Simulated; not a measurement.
Seebeck coefficient (μV/K, mean over directions) of n-type CsSnBr₃ (Pm-3m) against carrier density, r2SCAN with spin-orbit coupling, rigid bands. Computed gap 0.29 eV; densities at which minority carriers matter at this gap, or further valleys turn the trend, are left out. Conductivity mass 0.127 mₑ (harmonic mean over directions), N_c = 7.5e17 cm⁻³ at 300 K.

```
electron density  300 K  500 K
----------------  -----  -----
1e18 cm⁻³          -209   -313
3e18 cm⁻³           [?]   -234
1e19 cm⁻³          -100   -168
3e19 cm⁻³           -77    [?]
1e20 cm⁻³           -55    -90
3e20 cm⁻³           -40    [?]
1e21 cm⁻³           -35    -56
```

Problem. What belongs in the gaps?

Solution. 
- 3e18 cm⁻³, 300 K: -144
- 3e19 cm⁻³, 500 K: -126
- 3e20 cm⁻³, 500 K: -70

Rigid bands with a gap fixed in temperature, one relaxation time for all states, no polarons or phonon drag, and whether or not such doping can be reached.

CsSnBr3 (Pm-3m): a high-temperature phase held by its symmetry.
